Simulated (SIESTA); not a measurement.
Band structure of TiO2 (P1, 6 atoms in the cell).

```
TiO2
1.0
   -1.89127     1.89127     4.80751
    1.89127    -1.89127     4.80751
    1.89127     1.89127    -4.80751
Ti O
2 4
Cartesian
 -0.11731   0.00142   0.03022
  0.00331   1.85218   2.42988
  0.10726   1.95745   4.35788
  0.01850  -0.02296   2.02019
  0.01635   0.07553   7.56392
 -0.02812   1.81019   0.42419
```

Computed with LDA PW92, numerical atomic orbitals DZP, PseudoDojo LDA standard norm-conserving potentials (rewritten from UPF to PSML) in SIESTA.

Settings: XC.functional = LDA; XC.authors = PW92; potentials = PseudoDojo LDA standard; PAO.BasisSize = DZP; PAO.EnergyShift = 0.005 Ry; MeshCutoff = 350 Ry; kgrid.MonkhorstPack = 5 5 6; OccupationFunction = FD; ElectronicTemperature = 10 K; MaxSCFIterations = 150; SCF.Mixer.Method = Broyden; SCF.Mixer.Weight = 0.25; SCF.Mixer.History = 6; SCF.DM.Tolerance = 1.0E-04.

The starting cell comes from a database of computed structures (which also holds hypothetical and non-ambient phases and stackings), without a prior relaxation at this level. Its atoms were displaced at random from the sites of space group no. 141. Values carry the incompleteness of an atom-centred basis.

Problem. Predict the gap along the standard path and the places of the band edges.

Solution. The gap along the path is 1.96 eV, from X to Γ; the smallest direct gap on it is 2.40 eV.

Levels in eV from the top of the valence band on the path, bands 21 to 25:
| point | 21 | 22 | 23 | 24 | 25 |
|---|---|---|---|---|---|
| Γ | -1.16 | -1.02 | -0.63 | -0.51 | 1.96 |
| X | -2.39 | -2.34 | -0.34 | 0.00 | 2.90 |
| Y | -2.28 | -2.07 | -0.37 | -0.04 | 2.88 |
| S | -1.44 | -1.21 | -1.00 | -0.96 | 2.88 |
| Z | -1.46 | -1.43 | -0.44 | -0.26 | 2.20 |
| S1 | -1.44 | -1.21 | -1.00 | -0.96 | 2.88 |
| N | -1.95 | -1.12 | -1.00 | -0.80 | 2.80 |
| P | -2.01 | -1.79 | -0.59 | -0.10 | 3.05 |
| Y1 | -2.20 | -2.04 | -0.39 | -0.03 | 3.01 |

Higher empty bands are left out: an atom-centred basis made for the valence describes them poorly.
